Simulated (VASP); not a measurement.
# TiN: energy against the displacement of an atom

TiN (rock salt, Fm-3m, 9.105 Å³/atom and stress up to 0.08 GPa in the relaxed cell, cube axes along x, y and z) under a displacement u of the N atom at (2.088, 2.088, 2.088) Å, one of 2 in the cell, and of all its periodic images, along (0, 0, 1). LDA in VASP (plane waves, PAW), 600 eV, 18×18×18 Γ-centred mesh, Methfessel-Paxton smearing 0.10 eV; the cell and the other atoms are held.

Here q stands for square of the displacement and y for E less E0.

```
square of the displacement (Å²)  E less E0 (meV/cell)
-------------------------------  --------------------
0.0000                                            0.0
0.0004                                            2.4
0.0016                                            9.7
0.0049                                           30.0
0.0324                                              ?
```

Question: Using a straight line, estimate the missing y at q = 0.0324 from the other rows, showing the fit.

Answer: Means: q 0.0017250, y 10.53. About the means, the sum of products is 0.090858 and the sum of squares of q is 1.4827e-5; the slope is their ratio. Least squares gives y = -0.05 + 6128·q. Residuals (row less fit): 0.05, 0.00, -0.05, 0.02; standard error 0.05 (degrees of freedom: 2). By symmetry the energy is the same for u and −u. Twice the slope is the force constant of this zone-centre displacement, 12.26 ± 0.03 eV/Å². At the withheld row, y = -0.05 + 6128 × 0.0324 = 198.50 meV/cell. The calculation gives 202.5 meV/cell, 4.00 meV/cell above the prediction (2.0 % of the range of y in the table). The row lies outside the fitted rows, so this is an extrapolation. The scatter of the fitted rows lies at the last printed digit.

A polynomial of degree 2 through the 6 other runs of the series gives 202.0 there, so most of the miss is curvature that the fit leaves out. In a metal these values are sensitive to mesh and smearing; energies are taken to zero smearing, stresses follow the free energy. The runs aren't spin-polarised. For TiN: the electron count is odd and the run is not spin-polarised, which forces a metal. Rows are the converged runs of the series near zero and its far end, less any whose ions stayed unrelaxed beside relaxed ones; series whose fitted rows scatter by over a few per cent of the range, as at a crossing or softening among them, aren't shown in this form. Most that stay on the fit to the last digits aren't either.
